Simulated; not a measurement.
## A computed series for PbSe: response to strain

The parent structure is PbSe in the rock salt structure (space group Fm-3m, No. 225; a = 6.178 Å). Axes: x, y, z lie along the cube axes.

Strains are applied to the cell and any free atomic positions relax.

Method: plane-wave PAW DFT at the r2SCAN level (unnamed code 500 eV), spin-orbit coupling left out.

Candidates:
(a) uniaxial strain ε_zz = +0.50 %
(b) uniaxial strain ε_zz = +2.00 %
(c) uniaxial strain ε_zz = +1.00 %
(d) uniaxial strain ε_zz = +1.50 %

Notes on the quantities. energy relative to the base: free energy F.

Task: Order them by energy relative to the base, lowest first.

Result: (a) uniaxial strain ε_zz = +0.50 % (+0.3 meV/atom), (c) uniaxial strain ε_zz = +1.00 % (+1.1 meV/atom), (d) uniaxial strain ε_zz = +1.50 % (+2.5 meV/atom), (b) uniaxial strain ε_zz = +2.00 % (+4.3 meV/atom)

No phonon test of stability was made.
